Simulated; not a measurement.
```yaml
crystal:
  lattice:
    - [18.00000, 0.00000, 0.00000]
    - [0.00000, 18.00000, 0.00000]
    - [0.00000, 0.00000, 3.31195]
  atoms:
    - { symbol: Li, position: [0.30674, 0.50000, 0.00000] }
    - { symbol: Li, position: [0.40836, 0.40836, 0.50000] }
    - { symbol: Li, position: [0.40836, 0.59164, 0.50000] }
    - { symbol: Li, position: [0.50000, 0.30674, 0.00000] }
    - { symbol: Li, position: [0.50000, 0.50000, 0.00000] }
    - { symbol: Li, position: [0.50000, 0.69326, 0.00000] }
    - { symbol: Li, position: [0.59164, 0.40836, 0.50000] }
    - { symbol: Li, position: [0.59164, 0.59164, 0.50000] }
    - { symbol: Li, position: [0.69326, 0.50000, 0.00000] }
```

These are PBE (plane waves to 420 eV, PAW) values and carry that method's errors. Mesh 1×1×18. No spin polarisation. Isolated but for its images some 11 Å away. A model structure. Symmetry and one short period hold its shape; lower forms weren't sought.

Q: Say what this body is, and give its properties.

A: Bare Li wire along [100], 9 atoms a period. An idealised model, cut from the bulk lattice.
| Quantity | Value |
|---|---|
| largest distance between nuclei across the axis | 6.96 Å |
| energy over the bulk Li | +328 meV/atom |
| PBE gap | none (under 0.01 eV) |
| crossings of the Fermi level between Γ and the zone edge (49 points) | 6, each for both spins (ideal conductance 6 × 2e²/h) |
| work function (PBE) | 3.02 eV |
